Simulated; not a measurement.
Input and output of a self-consistent single point for Al (Fm-3m, 1 atom in the cell) (unnamed code).

Method: LDA (PW92), PAW files made with PBE (plane waves; the unnamed code).

```yaml
crystal:
  lattice:
    - [0.00000, 2.00272, 2.00272]
    - [2.00272, 0.00000, 2.00272]
    - [2.00272, 2.00272, 0.00000]
  atoms:
    - { symbol: Al, position: [0.00000, 0.00000, 0.00000] }
```

Reference input (self-consistent single point, DFT, PBE, plane waves, PAW files): kpoints.mp_grid.grid = 14 14 14; hamiltonian.xc = pbe; hamiltonian.pseudopotentials = {kind: paw} (an earlier, softer set of the program's PAW files); scf.occupations.method = fermi_dirac; scf.occupations.width = 0.1 eV. This run's input differs from it in these lines:

Unnamed-code input:
```diff
@@ -10,3 +10,3 @@
 hamiltonian:
-  xc: pbe
+  xc: lda
   pseudopotentials: { paw: { folder: ./paw }, kind: paw }
```

Output (repeated stretches shortened):

```
SCF iter   1: F=—  HF=-512.930372 eV  |F-HF|=—  |Δ(HF+E_count)|=         —  Δρ=2.11e-2  dr2=7.40e-2  ethr=3.10e-3  ⟨swp⟩=4.4  Hψ=5426  notcnv=0
all-band conjugate gradients solve this SCF's bands
preconditioner: auto → none
SCF iter   2: F=—  HF=-512.888787 eV  |F-HF|=—  |Δ(HF+E_count)|=   4.16e-2  Δρ=1.00e-2  dr2=1.66e-2  ethr=2.47e-3  ⟨swp⟩=1.0  Hψ=1456  notcnv=0
SCF iter   3: F=—  HF=-512.876535 eV  |F-HF|=—  |Δ(HF+E_count)|=   1.23e-2  Δρ=1.72e-4  dr2=4.30e-6  ethr=5.52e-4  ⟨swp⟩=1.0  Hψ=598  notcnv=0  defer=5
SCF iter   4: F=—  HF=-512.876535 eV  |F-HF|=—  |Δ(HF+E_count)|=   5.80e-8  Δρ=1.31e-5  dr2=1.51e-8  ethr=3.33e-9  ⟨swp⟩=7.0  Hψ=3641  notcnv=0
SCF iter   5: F=-512.876535 eV  HF=-512.876535 eV  |F-HF|=2.75e-11  |Δ(HF+E_count)|=   1.19e-8  Δρ=7.65e-7  dr2=7.53e-11  ethr=5.04e-10  ⟨swp⟩=1.2  Hψ=1665  notcnv=0
SCF 1 converged in 5 iterations: F = -512.876535 eV  dr2 = 7.53e-11
Stability not checked: this state was not tested for a lower state beside it, because too few of the mixer's solves of this state at the end of the SCF gave a …
Free energy (F): -512.876535 eV
Internal energy: -512.860928 eV  (E = F + TS)
E sigma→0 (E₀):  -512.868731 eV
Entropy (-TS):   -0.015607 eV (-15.607 meV/atom)
Fermi energy:    7.987492 eV
--- Forces (eV/Å), atoms counted from 1 ---
  atom   1  Al    -0.00000000     0.00000000    -0.00000000
--- Stress (GPa, compression-positive) ---
       -1.451348       0.000000       0.000000
       -0.000000      -1.451348       0.000000
        0.000000       0.000000      -1.451348
  P = ⅓ Tr σ = -1.4513 GPa (-14.513 kbar)
  The stress holds the Pulay correction. Without it, at fixed plane waves, as pw.x and ABINIT print it: P = -1.4770 GPa
```

The run converged in 5 iterations. Against the reference run the pressure goes from 2.02 to -1.45 GPa.

The starting cell has typed, rounded lattice constants, without a prior relaxation at this level. Its lattice was rescaled by a random factor within 2.5 % of one. The unnamed code's pressure includes its estimate of the finite-basis (Pulay) stress.
